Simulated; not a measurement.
The reference is AgCl in the rock salt structure (space group Fm-3m, No. 225).

```
CELL_PARAMETERS angstrom
      0.00000     2.80575     2.80575
      2.80575     0.00000     2.80575
      2.80575     2.80575     0.00000
ATOMIC_POSITIONS crystal
  Ag 0.00000 0.00000 0.00000
  Cl 0.50000 0.50000 0.50000
```

Cartesian axes are those of the cell as printed.

Level of theory: PBE, PAW, 420 eV (no spin-orbit coupling).

Strains are applied to the cell and any free atomic positions relax.

One change was made to it. Results:

The smallest direct gap drops by 0.02 eV (2.88 eV → 2.86 eV); the energy rises by 0.3 meV/atom; the band gap drops by 0.02 eV (0.92 eV → 0.90 eV).

**Question.** Which of these changes matches the shifts?
A) uniaxial strain ε_zz = +1.00 %
B) uniaxial strain ε_zz = −2.50 %
C) uniaxial strain ε_zz = +2.50 %

**Answer.** A, uniaxial strain ε_zz = +1.00 %. For comparison, the energy relative to the base in the other runs: uniaxial strain ε_zz = +2.50 % gives +2.0 meV/atom; uniaxial strain ε_zz = −2.50 % gives +2.6 meV/atom.

Stability against distortions was not tested.
